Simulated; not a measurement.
Cost and result by functional for the adsorption energy of H on the 1x1 (111) surface of fcc Au (the real clean face reconstructs), one in a 2x2 cell, started at the site 'hollow Au-Au-Au over Au at depth 4.8 Å', in the program (plane waves, PAW). Single points on the PBE structure, on one kind of machine; costs are rough ratios of the slab run's core time (references not counted) to the cheapest single point. r2SCAN's cost holds its higher cutoff (500 against 420 eV). Differences are taken against r2SCAN for comparison alone: no measured value is at hand, so the table doesn't rank accuracy.

Set-up: 17 atoms, 7.2 Å thick at the start under the adsorbate (thin: gaps and levels are the slab's own); mesh 6x6x1; 0.1 eV smearing; dipole correction on; 8 atoms held, the rest relaxed; held to the start's symmetry, so lower structures may exist; no spin, no spin-orbit, no U, no dispersion correction. At the end it is bonded to 3 Au. In PBE it is, or lies within 0.03 eV of, the lowest of the starts that converged. These notes are the PBE run's. Adsorption energies are against ½ H2(g). A negative adsorption energy means that the adsorbate is more stable on the surface than in its reference.

```csv
functional,relative cost,adsorption energy (eV),less r2SCAN (eV)
RPBE,1,0.34,0.19
r2SCAN,2,0.15,0.00
PBE (the relaxed run's value),–,0.17,0.02
```

The values span 0.19 eV, while the single points' costs differ by a factor of roughly 2. Differences are of unrounded values.

The program is a first-principles code.
